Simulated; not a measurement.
Sr, response to strain

Take Sr in the fcc (Cu type) structure (space group Fm-3m, No. 225; a = 6.029 Å) as the base. Axes: x, y, z lie along the cube axes.

Strains are applied to the cell and any free atomic positions relax.

Computed with plane-wave PAW DFT at the PBE level (unnamed code 420 eV), no spin-orbit coupling.

Notes on the quantities. energy relative to the base: free energy F.

```csv
change,volume per atom,energy relative to the base
base,54.78 Å³,0 meV/atom
uniaxial strain ε_zz = −3.00 %,53.14 Å³,+2.3 meV/atom
uniaxial strain ε_zz = −2.50 %,53.42 Å³,+1.6 meV/atom
uniaxial strain ε_zz = −2.00 %,53.69 Å³,+1.1 meV/atom
uniaxial strain ε_zz = −1.50 %,53.96 Å³,(withheld)
uniaxial strain ε_zz = +0.50 %,55.06 Å³,0.0 meV/atom
uniaxial strain ε_zz = +1.00 %,55.33 Å³,+0.2 meV/atom
uniaxial strain ε_zz = +2.00 %,55.88 Å³,+0.9 meV/atom
uniaxial strain ε_zz = +2.50 %,56.15 Å³,+1.5 meV/atom
uniaxial strain ε_zz = +3.00 %,56.43 Å³,+2.2 meV/atom
```

What belongs in the blanks?


- uniaxial strain ε_zz = −1.50 %, energy relative to the base: +0.6 meV/atom

Whether these cells are dynamically stable was not tested.
